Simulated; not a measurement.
A 32-atom cell of Zn(S,Se) started in the zinc blende structure, site fractions S 0.625, Se 0.375, short-range order -0.24 among the nearest mixed sites (0 is random, a negative value favours unlike neighbours), space group P-4m2 at the end, an ordered arrangement that its symmetry holds. The mixed sublattice has 16 sites.

The mixing enthalpy is taken against the end members in the zinc blende type, relaxed in the same cell and mesh.

Computed with PBE (plane waves to 420 eV, PAW). No spin–orbit coupling; PBE gaps are too small against experiment. Its k-point mesh 3×3×3, Fermi–Dirac width 0.01 eV.

```tsv
cell	energy at zero smearing (eV)	PBE gap (eV)
ZnS	-67563.749	2.009
ZnSe	-140632.587	1.151
Zn8S5Se3	-94964.276	1.587
```

**Question.** Work out the mixing enthalpy per mixed site and the interaction parameter Ω of a regular solution, and the gap bowing b.

**Answer.** With x = 6/16 of the second end member, ΔH = [-94964.276 − 10/16 × (-67563.749) − 6/16 × (-140632.587)] / 16 = 18.0 meV against the separate end members. Ω = ΔH / x(1 − x) = 77 meV. b = [10/16 × 2.009 + 6/16 × 1.151 − 1.587] / x(1 − x) = 0.43 eV, from this one cell.
